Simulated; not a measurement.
Base system: BP in the zinc blende structure (space group F-43m, No. 216; a = 4.537 Å). Axes: x, y, z lie along the cube axes.

Structures relaxed with Kohn–Sham DFT with the r2SCAN functional, run with PAW and 500 eV plane waves, no spin-orbit coupling.

Base:

Simulated powder pattern, Cu Kα, λ = 1.54184 Å (kinematic, ideal powder, no thermal factors, no anomalous dispersion; the 10 strongest lines at most, above 2 %, up to 2θ = 90°):

| 2θ (°) | I/Imax (%) | hkl |
|---|---|---|
| 34.24 | 100 | (111) |
| 39.74 | 25 | (200) |
| 57.46 | 43 | (220) |
| 68.61 | 35 | (311) |
| 72.13 | 5.8 | (222) |
| 85.65 | 7.1 | (400) |

Perturbation: biaxial strain +1.63 %, plane normal [001], relaxed out of plane (Cartesian); in-plane vectors clamped, the third vector and the atoms free.

Problem. Where do the lines fall after the change?

Solution. 
Simulated powder pattern, Cu Kα, λ = 1.54184 Å (kinematic, ideal powder, no thermal factors, no anomalous dispersion; the 10 strongest lines at most, above 2 %, up to 2θ = 90°):

```csv
2θ (°),d (Å),I/Imax (%),hkl
33.94,2.641,100,(111)
39.07,2.305,17,(200)
40.02,2.253,7.9,(020)
56.45,1.630,15,(202)
57.17,1.611,28,(220)
67.52,1.387,24,(311)
68.82,1.364,11,(131)
71.43,1.321,5.8,(222)
83.95,1.153,4.8,(400)
86.36,1.127,2.3,(040)
```

The indices refer to the base's conventional cube with its axes renamed, so that the second index, k, counts along the plane normal (z above), and h and l count along the two in-plane cube axes; one index is shown for lines that coincide. The space group is now I-4m2 (No. 119).

Stability against distortions was not tested.
